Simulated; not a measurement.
**Cd under a change: pressure 1.5 GPa**

The reference is Cd in the hcp (Mg type) structure (space group P6_3/mmc, No. 194; a = 2.962 Å, c = 5.801 Å; c along the Cartesian z axis).

One thing is altered: a hydrostatic pressure of 1.5 GPa.

Computed with an electronic-structure code, r2SCAN, PAW, cutoff 500 eV, no spin-orbit coupling, earlier PAW set. k-mesh 18×18×8 (Γ-centred); smearing 0.05 eV (Fermi–Dirac).

| quantity | base | changed | shift |
|---|---|---|---|
| volume per atom | 22.04 Å³ | 21.40 Å³ | -0.64 Å³ |
| density | 8.47 g/cm³ | 8.72 g/cm³ | +0.25 g/cm³ |
| lattice parameter a | 2.962 Å | 2.947 Å | -0.015 Å |
| c/a ratio | 1.958 | 1.931 | -0.0276 |
| shortest interatomic distance | 2.962 Å | 2.947 Å | -0.015 Å |
| enthalpy H = E + PV relative to the base's energy | – | +0.20 eV/atom | – |
| band gap | zero | zero | – |

Final structure:

```xyz
2
Lattice="2.9470 0.0000 0.0000 -1.4735 2.5522 0.0000 0.0000 0.0000 5.6901" Properties=species:S:1:pos:R:3 pbc="T T T"
Cd     0.0000     1.7015     4.2676
Cd     1.4735     0.8507     1.4225
```

Cost of the whole job for the changed cell (relaxation, final SCF and bands): about 100 core-seconds (a rough figure).

Load acts through the strain it causes; cell and atoms are relaxed under it. Stability against distortions was not tested. The c axis of Cd is soft and sensitive to the k-mesh, and no denser mesh was tried, so the shift in c/a is rough.
